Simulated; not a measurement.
## Short convergence ladders for CsCaH₃ (Pm-3m, 5 atoms in the cell)

```
CsCaH3
1.0
    4.59808     0.00000     0.00000
    0.00000     4.59808     0.00000
    0.00000     0.00000     4.59808
Cs Ca H
1 1 3
Direct
  0.00000   0.00000   0.00000
  0.50000   0.50000   0.50000
  0.50000   0.00000   0.50000
  0.00000   0.50000   0.50000
  0.50000   0.50000   0.00000
```

Base method: LDA (PW92), default PAW files made with PBE (plane waves).

Base settings: basis.ecutwfc = 420 eV; kpoints.mp_grid.grid = 6 6 6; hamiltonian.xc = lda; hamiltonian.pseudopotentials = {kind: paw} (the program's default PAW files); scf.occupations.method = fixed.

The count of work is k-points × plane waves × bands × iterations; it is no time. Core times come from one kind of shared machine, to one figure; runs under 30 s give none.

**Zone-centre phonons against the cutoff**

In this ladder: phonons.method = dfpt; phonons.dielectric = true; phonons.rigid_motions = translations.

The mesh stays at the base's, so the ladder's end is converged at best in this setting alone.

Frequencies are those of the unrelaxed cell, without the LO-TO term of polar crystals.

Only quantities that move along the ladder and can be compared are tabulated.

ε∞ and Born charges come from denser meshes that the program picks itself.

```csv
basis.ecutwfc,highest zone-centre frequency (cm⁻¹),lowest optical frequency (cm⁻¹),largest Born charge (mean of the diagonal) (e),mean ε∞,core time / last (rough)
210 eV,967.8,108.6,1.901,3.646,0.4
250 eV,1010.7,105.4,1.901,3.662,0.4
295 eV,984.5,105.6,1.914,3.661,0.4
355 eV,970.6,105.5,1.916,3.658,0.5
420 eV,971.4,105.4,1.916,3.657,0.6
505 eV,971.5,105.4,1.916,3.657,0.7
630 eV,971.4,105.4,1.916,3.657,1
```

Coarsest basis.ecutwfc that holds the highest zone-centre frequency within 1 cm⁻¹ of the last step, with all finer ones: 355 eV; the step before is off by 13 cm⁻¹.

Coarsest basis.ecutwfc that holds the lowest optical frequency within 1 cm⁻¹ of the last step, with all finer ones: 250 eV, at about 0.4 of the last step's time; the step before is off by 3.2 cm⁻¹.

**The dielectric constant against the mesh**

In this ladder: dielectric = true; dielectric.field_mesh = kpoints.

Only quantities that move along the ladder and can be compared are tabulated.

| kpoints.mp_grid.grid | largest Born charge (mean of the diagonal) (e) | mean ε∞ |
|---|---|---|
| 2 2 2 | 1.985 | 3.445 |
| 3 3 3 | 1.904 | 3.595 |
| 4 4 4 | 1.917 | 3.640 |
| 5 5 5 | 1.915 | 3.653 |
| 6 6 6 | 1.916 | 3.656 |
| 7 7 7 | 1.916 | 3.657 |
| 9 9 9 | 1.916 | 3.657 |
| 11 11 11 | 1.916 | 3.657 |
| 13 13 13 | 1.916 | 3.657 |

Coarsest kpoints.mp_grid.grid that holds the largest Born charge (mean of the diagonal) within 0.02 e of the last step, with all finer ones: 3 3 3; the step before is off by 0.069 e.

Coarsest kpoints.mp_grid.grid that holds the mean ε∞ within 0.05 of the last step, with all finer ones: 4 4 4; the step before is off by 0.062.

**The size of the supercell around a displaced atom**

On CsCaH3 (Pm-3m, 5 atoms in the cell), and larger cells.

In this ladder: scf.occupations.method = fermi_dirac; scf.occupations.width = 0.05 eV.

Steps: 1 x 1 x 1 supercell, one Ca atom moved by 0.02 angstrom along z; 2 x 1 x 1 supercell, one Ca atom moved by 0.02 angstrom along z; then 2 x 2 x 1, 2 x 2 x 2, 3 x 2 x 2 and 3 x 3 x 2, with the mesh thinned in proportion. No cell is more than two units thick along z, the direction of the displacement, so convergence along z is not tested beyond that.

Only quantities that move along the ladder and can be compared are tabulated.

| atoms | largest change of a force by the displacement (eV/Å) | count of work / last | core time / last (rough) |
|---|---|---|---|
| 5 | 0.0870 | 0.018 | – |
| 10 | 0.0874 | 0.057 | – |
| 20 | 0.0878 | 0.085 | – |
| 40 | 0.0994 | 0.17 | 0.08 |
| 60 | 0.0993 | 0.51 | 0.3 |
| 90 | 0.0993 | 1.0 | 1 |

Smallest size that holds the largest change of a force by the displacement within 0.001 eV/Å of the last step, with all finer ones: 40, at 0.17 of the last step's count of work and about 0.08 of the last step's time; the step before is off by 0.012 eV/Å.

On the base run: the starting cell comes from a database of computed structures (which also holds hypothetical and non-ambient phases and stackings), without a prior relaxation at this level. Its lattice was rescaled by up to half a per cent.

Keys are those of the program.
